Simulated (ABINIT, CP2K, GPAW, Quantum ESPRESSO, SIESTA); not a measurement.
## NiAl (Pm-3m, 2 atoms in the cell) computed with different codes at matched settings

Self-consistent single point.

```xyz
2
Lattice="2.8900 0.0000 0.0000 0.0000 2.8900 0.0000 0.0000 0.0000 2.8900" Properties=species:S:1:pos:R:3 pbc="T T T"
Al     1.4450     1.4450     1.4450
Ni     0.0000     0.0000     0.0000
```

All programs got the same cell, k-point mesh and kind of occupations (in GPAW's words: kpts = 9 9 9; mesh shift (steps) = 0 0 0; occupations.name = fermi-dirac; occupations.width = 0.1 eV); potentials, basis and cutoffs are each program's usual ones.

```json
[
 {"code": "GPAW", "model": "PBE, GPAW PAW datasets PBE (gpaw-data 1.0.1)", "pressure (GPa)": "1.36", "k-points": "35", "cutoff": "800 eV"},
 {"code": "Quantum ESPRESSO", "model": "PBE, SSSP 1.1.2 efficiency (PBE) pseudopotentials", "pressure (GPa)": "0.68", "k-points": "35", "cutoff": "50 Ry"},
 {"code": "SIESTA", "model": "GGA PBE, numerical atomic orbitals TZP, PseudoDojo PBE standard norm-conserving potentials (rewritten from UPF to PSML)", "pressure (GPa)": "-1.16", "k-points": "365", "cutoff": "grid 350 Ry"},
 {"code": "ABINIT", "model": "PBE, PAW (JTH v2.0 PBE PAW)", "pressure (GPa)": "-5.42", "k-points": "35", "cutoff": "60 Ry"},
 {"code": "CP2K", "model": "PBE, GPW, DZVP-MOLOPT-SR-GTH basis, GTH-PBE potentials (GTH_POTENTIALS)", "pressure (GPa)": "0.67", "k-points": "365", "cutoff": "grid 600 Ry"}
]
```

The spread over the programs that give each value: pressure within 6.78 GPa.

The starting cell has typed, rounded lattice constants, without a prior relaxation at this level. On GPAW's run: Spin polarisation is off.

**Question.** Why do the programs differ, and what cannot be compared?

**Answer.** Differences of this kind can come from the potentials, where these differ, and from what each basis and cutoff leave unconverged. The valence holds different numbers of electrons (GPAW 19, Quantum ESPRESSO 21, SIESTA 21, ABINIT 21, CP2K 21). The zero of total energies and Fermi levels follows the potentials and each program's conventions, so they are not compared here. SIESTA and CP2K use small atom-centred bases, whose incompleteness enters pressures, forces and empty levels differently from a plane-wave cutoff. The programs reduce the same mesh by symmetry to different extents, which changes the work and not the result. In the pressure, SIESTA (by 1.84) and ABINIT (by 6.10) lie more than 1 GPa from the median of the plane-wave programs. ABINIT's value alone makes most of the spread. With the same functional and cell, so large an offset is numerical (potential, cutoff or stress evaluation) and no property of NiAl. Without a cutoff series or a pressure from energies at several volumes, its cause stays open, and this pressure shouldn't be used to judge the lattice constant.

Left out of this page: Elk and FLEUR (not drawn, or without a comparable value).
